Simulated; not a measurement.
# Step by step: formation energy of BeSe (wurtzite, P6₃mc) from the elements

We look at the formation energy of BeSe (wurtzite, P6₃mc) from the elements. Reaction: Se (P3₁21) + Be (hcp) → BeSe (wurtzite). Negative: the products are lower in energy. The value is per atom of the solid.

BeSe (wurtzite, P6₃mc), 4 atoms in the cell, strained: lattice held at the given values; this is a structure built by hand that this text hasn't matched to a measured one. Conventional cell: a = 3.6192 Å, b = 3.6192 Å, c = 5.9274 Å, α = 90.00°, β = 90.00°, γ = 120.00°.

Setting: static, neutral cells (PAW) whose structures rest at the PBE+D3(BJ) level. The program runs with its default PAW set. Other levels take these structures. The lattices are those relaxed with PBE+D3(BJ) or held as stated, so at other levels the solids can be strained, which adds to the spread. The PBE runs carried a D3(BJ) dispersion term, which is taken off here; the LDA runs had none.

Total energies of the cells in eV, at zero smearing width. They compare only within one column; the weights balance every element.

```tsv
cell	atoms	weight	PBE	LDA
BeSe (wurtzite)	4	+3/2	-11126.83202	-10946.23966
Se (P3₁21)	3	−1	-16407.14960	-16149.75143
Be (hcp)	2	−3/2	-185.50520	-176.46906
```

PBE: 3/2 × (-11126.83202) − (-16407.14960) − 3/2 × (-185.50520) = -4.841 eV; dividing by 6 atoms gives -0.81 eV/atom.

LDA: 3/2 × (-10946.23966) − (-16149.75143) − 3/2 × (-176.46906) = -4.904 eV; dividing by 6 atoms gives -0.82 eV/atom.

What follows from the PBE value: A formula unit of BeSe has 2 atoms, so it forms with -0.8068 × 2 = -1.614 eV, or -155.7 kJ/mol at 96.485 kJ/mol per eV.
